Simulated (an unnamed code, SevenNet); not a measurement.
How the lattice parameter a of SiS2 (I-42d, No. 122, 6 atoms in the cell; start COD 1528804; the formula has other measured phases) moves with the method

No measured value is used here.

```
level (code)           value (Å)
---------------------  ---------
SevenNet-l3i5              5.678
LDA (unnamed code)               5.372
PBE (unnamed code)                   ?
PBEsol (unnamed code)            5.501
PBE-D3(BJ) (unnamed code)        5.398
r²SCAN (unnamed code)                ?
r²SCAN+rVV10 (unnamed code)      5.461
```

Problem. Complete the blanks.

Solution. 
- PBE (unnamed code), value (Å): 5.652
- r²SCAN (unnamed code), value (Å): 5.554

SevenNet-l3i5, PBE, PBE-D3(BJ): the relaxation could not lower the start's symmetry, so the cell can be a saddle point above a distorted one. Cutoffs differ between the levels. The unnamed code's density-functional and Hartree–Fock values are scalar-relativistic unless marked +SOC, with PAW data made under PBE.

Machine-learned potentials (SevenNet-l3i5) are trained on DFT data: a solid inside that data is no test of them.
